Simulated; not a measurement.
# Pressure series in V3O5

Consider V3O5 (space group C2/c, No. 15; a = 9.961 Å, b = 4.907 Å, c = 7.020 Å, α = γ = 90.00°, β = 112.26°; ferromagnetic).

Cell and atoms are relaxed at each pressure.

Computed with Kohn–Sham DFT with the PBEsol functional, run with PAW and 420 eV plane waves, no spin-orbit coupling.

Notes on the quantities. enthalpy: H = E + PV relative to the base's energy.

```
change            largest site moment       enthalpy  shortest interatomic distance     density
----------------  -------------------  -------------  -----------------------------  ----------
base                          1.32 μB              –                        1.834 Å  4.87 g/cm³
pressure 0.3 GPa              1.32 μB  +0.02 eV/atom                        1.833 Å  4.88 g/cm³
pressure 0.7 GPa              1.32 μB  +0.04 eV/atom                        1.832 Å  4.89 g/cm³
pressure 1.5 GPa              1.30 μB  +0.09 eV/atom                        1.831 Å  4.91 g/cm³
pressure 3 GPa                1.27 μB  +0.18 eV/atom                        1.828 Å  4.95 g/cm³
pressure 5 GPa                1.23 μB  +0.31 eV/atom                        1.824 Å  5.00 g/cm³
```

The magnetic state is the one reached from the starting moments; the real material's order can differ, and small cells can't hold many antiferromagnetic ones. Load acts through the strain it causes; cell and atoms are relaxed under it. No phonon test of stability was made. No other phases were tried under pressure. No Hubbard U is applied, and correlation can decide whether such a compound is a metal. The base started in P-1 and relaxed to C2/c at this level.
